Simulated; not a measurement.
**What biaxial strain −1.50 %, plane normal [001], relaxed out of plane does to HgSe**

Take HgSe in the zinc blende structure (space group F-43m, No. 216; a = 6.260 Å) as the base. Axes: x, y, z lie along the cube axes.

The change: compressive biaxial strain of 1.50 % in the plane normal to [001], as in epitaxy on a mismatched substrate; the out-of-plane cell vector and the atoms relax.

Level of theory: PBE, PAW, cutoff 420 eV, without spin-orbit coupling. Γ-centred 13×13×13 mesh, Fermi–Dirac width 0.05 eV.

| quantity | base | changed | shift |
|---|---|---|---|
| volume per atom | 30.66 Å³ | 30.39 Å³ | -0.277 Å³ |
| space group | F-43m (No. 216) | I-4m2 (No. 119) | – |
| shortest interatomic distance | 5.122 bohr | 5.108 bohr | -0.014 bohr |
| energy relative to the base (free energy F) | 0 meV/atom | +1.6 meV/atom | +1.6 meV/atom |
| band gap | zero | zero | – |
| out-of-plane strain (rough) | – | +2.14 % | – |

Final structure (turned so that z lies along the plane normal):

```yaml
crystal:
  lattice:
    - [4.36008, 0.00000, 0.00000]
    - [0.00000, 4.36008, 0.00000]
    - [2.18004, -2.18004, 3.19687]
  atoms:
    - { symbol: Hg, position: [0.00000, 0.00000, 0.00000] }
    - { symbol: Se, position: [0.25000, 0.25000, 0.50000] }
```

Cost of the whole job for the changed cell (relaxation, final SCF and bands): roughly 50 core-seconds.

Without a gap, meshes like the base's 13×13×13 leave anisotropic stresses uncertain by several tenths of a GPa, and small strain energies with them. With Hg present, leaving out spin-orbit coupling can change the band edges. Stability against distortions was not tested. All final runs are without spin polarisation. A zero or small gap of HgSe can be the functional's error rather than a property of the material.
